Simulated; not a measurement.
Consider a (110) superlattice of 7 layers of Si and 11 of AlP (both in the zinc blende type), in-plane lattice that of Si; the cell holds Si14Al11P11. Offsets are the edge of AlP less that of Si.

Levels used, each named beside its values: PBE (plane waves to 420 eV, PAW); HSE06 (plane waves to 420 eV, PAW). Geometries and values that name no level are of the first. Scalar-relativistic, without spin–orbit coupling; PBE gaps are too small against experiment. Its k-point mesh 6×5×1, Fermi–Dirac width 0.01 eV. HSE06 ran on meshes of its own (5×4×5); its edges and gaps are taken over the mesh and over extra points off it, mostly where PBE has its edges.

### Question
Predict its period, gap and band alignment.

### Answer
* **period**: 35.09 Å
* **in-plane lattice vector**: 3.869 Å
* **strain of bulk AlP held on this lattice, in plane and along the normal**: about -0.7 % along both in-plane directions, then about +0.45 %
* **PBE gap of the superlattice over the mesh and listed points off it**: 0.74 eV
* **valence offset, AlP less Si (PBE)**: -0.90 eV
* **conduction offset, AlP less Si (PBE)**: +0.05 eV
* **valence offset, AlP less Si (HSE06 edges on the PBE line-up)**: -1.04 eV
* **conduction offset, AlP less Si (HSE06 edges on the PBE line-up)**: +0.04 eV
